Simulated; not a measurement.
**The (100) surface of bcc W in its 1x1 cell (the real clean face reconstructs)**

Method: PBE (plane waves to 420 eV, PAW).

Model: 5-atom slab, 6.4 Å thick at the start (thin: gaps and levels are the slab's own), 10x10x1 mesh, Fermi-Dirac 0.1 eV, dipole correction, all atoms relaxed; held to the start's symmetry, so lower structures may exist; no spin, no spin-orbit, no U.

- work function of the top face = 4.13 eV
- energy released by relaxation = 0.31 eV
- cost = roughly 110 core-seconds
